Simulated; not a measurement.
## A computed series for CaAlSiH: pressure series

Take CaAlSiH (space group P3m1, No. 156; a cell from a computed database, its experimental status unchecked) as the base.

```
CaAlSiH
1.0
    4.14289     0.00000     0.00000
   -2.07145     3.58785     0.00000
    0.00000     0.00000     4.69975
Ca Al Si H
1 1 1 1
Cartesian
  0.00000   0.00000   4.69854
  2.07145   1.19595   2.14849
  0.00000   2.39190   2.65960
  2.07145   1.19595   0.39433
```

Cell and atoms are relaxed at each pressure.

Levels (PAW): PBE (420 eV, scalar-relativistic without spin-orbit coupling); r2SCAN (500 eV, scalar-relativistic without spin-orbit coupling).

The base cell above is that of PBE; each level relaxes its own structures.

```csv
case,"shortest interatomic distance, PBE","shortest interatomic distance, r2SCAN"
pressure −2 GPa,1.760 Å,1.740 Å
pressure −1 GPa,1.756 Å,1.736 Å
pressure 0.3 GPa,1.753 Å,1.731 Å
pressure 0.7 GPa,1.752 Å,1.730 Å
pressure 1.5 GPa,1.752 Å,1.727 Å
pressure 3 GPa,1.752 Å,1.726 Å
pressure 5 GPa,1.756 Å,1.726 Å
pressure 7.5 GPa,1.777 Å,1.733 Å
```

PBE lies above r2SCAN in every row, by 0.020 Å to 0.044 Å. They disagree on the order of pressure 7.5 GPa and pressure −2 GPa and of 1 more pair.

Load acts through the strain it causes; cell and atoms are relaxed under it. Whether these cells are dynamically stable was not tested. No other phases were tried under pressure.
